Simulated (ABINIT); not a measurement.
# Several settings converged on AuAl₂ (I4mm, 3 atoms in the cell)

```xyz
3
Lattice="0.0000 3.0150 3.0150 3.0150 0.0000 3.0150 3.0150 3.0150 0.0000" Properties=species:S:1:pos:R:3 pbc="T T T"
Al     1.5075     1.5075     1.5075
Al     4.5225     4.5225     4.5225
Au     0.0000     0.0000     0.0500
```

Base method: PBE, PAW (JTH v2.0 PBE PAW) (plane waves; ABINIT 10.0.3).

Base settings: pseudos = [Al.GGA_PBE-JTH.xml, Au.GGA_PBE-JTH.xml]; ecut = 707 eV; pawecutdg = 1415 eV; pawxcdev = 0; ixc = 11; occopt = 3; tsmear = 0.00367493 Ha; ngkpt = 5 5 5; nshiftk = 1; shiftk = 0 0 0.

The count of work is k-points × plane waves × bands × iterations; it is no time. Core times come from one kind of shared machine, to one figure; runs under 30 s give none.

**The k-point mesh**

The second cell is the first with its lattice scaled by 0.98.

Only quantities that move along the ladder and can be compared are tabulated.

```tsv
ngkpt	free energy less the last step's (meV/atom)	energy of the compressed cell less the first (meV/atom)	pressure (GPa)	largest difference of a force vector from the last step's (eV/Å)	count of work / last	core time / last (rough)
2 2 2	427.80	1.53	-3.44	0.137	0.017	–
4 4 4	-1.03	30.93	0.82	0.014	0.18	0.2
5 5 5	-6.59	35.23	1.47	0.004	0.25	0.3
6 6 6	0.96	36.73	1.75	0.001	0.38	0.5
8 8 8	0.00	35.52	1.57	0.000	1.0	1
```

Coarsest ngkpt that holds the forces within 0.02 eV/Å of the last step, with all finer ones: 4 4 4, at 0.18 of the last step's count of work and about 0.2 of the last step's time; the step before is off by 0.14 eV/Å.

Coarsest ngkpt that holds the energy of the compressed cell less the first within 2 meV/atom: not settled: the last two steps still differ by 1.2 meV/atom, over half the tolerance, so the ladder does not show it.

Coarsest ngkpt that holds the free energy within 2 meV/atom of the last step, with all finer ones: 6 6 6, at 0.38 of the last step's count of work; the step before is off by 6.6 meV/atom.

**Shifted k-point meshes**

In this ladder: shiftk = 0.5 0.5 0.5.

Only quantities that move along the ladder and can be compared are tabulated.

```tsv
ngkpt	free energy less the last step's (meV/atom)	pressure (GPa)	largest difference of a force vector from the last step's (eV/Å)	count of work / last	core time / last (rough)
2 2 2	-94.67	0.52	0.024	0.037	0.2
4 4 4	-6.63	1.59	0.006	0.15	0.4
5 5 5	1.70	1.72	0.004	0.34	0.4
7 7 7	0.00	1.63	0.000	1.0	1
```

Coarsest ngkpt that holds the forces within 0.02 eV/Å of the last step, with all finer ones: 4 4 4, at 0.15 of the last step's count of work and about 0.4 of the last step's time; the step before is off by 0.024 eV/Å.

Coarsest ngkpt that holds the free energy within 5 meV/atom of the last step, with all finer ones: 5 5 5, at 0.34 of the last step's count of work and about 0.4 of the last step's time; the step before is off by 6.6 meV/atom.

Coarsest ngkpt that holds the pressure within 0.5 GPa of the last step, with all finer ones: 4 4 4, at 0.15 of the last step's count of work and about 0.4 of the last step's time; the step before is off by 1.1 GPa.

On the base run: the starting cell has typed, rounded lattice constants, without a prior relaxation at this level. Its lattice was rescaled by up to half a per cent. One atom was moved a little off its site on purpose.
